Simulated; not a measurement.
The reference is KF in the rock salt structure (space group Fm-3m, No. 225).

```
KF
1.0
    0.00000     2.71037     2.71037
    2.71037     0.00000     2.71037
    2.71037     2.71037     0.00000
K F
1 1
Direct
  0.00000   0.00000   0.00000
  0.50000   0.50000   0.50000
```

Cartesian axes are those of the cell as printed.

Computed with Kohn–Sham DFT with the PBE functional, run with PAW and 420 eV plane waves, no spin-orbit coupling.

One thing is altered: the cell is compressed by 2.00 % along z with no lateral relaxation, atoms relaxed at fixed cell.

Problem. Predict the stress tensor and what it implies for the stiffness.

Solution. Stress of the strained cell less that of the base (GPa, compression positive):
```
   0.30    0.00    0.00
   0.00    0.30    0.00
   0.00    0.00    1.35
```

Then −Δσ_ii/ε with ε = -0.0200 gives secant stiffness values (nonlinear terms included at this strain): C33 ≈ 68 GPa, C13 ≈ 15 GPa and C23 ≈ 15 GPa.

No phonon test of stability was made.
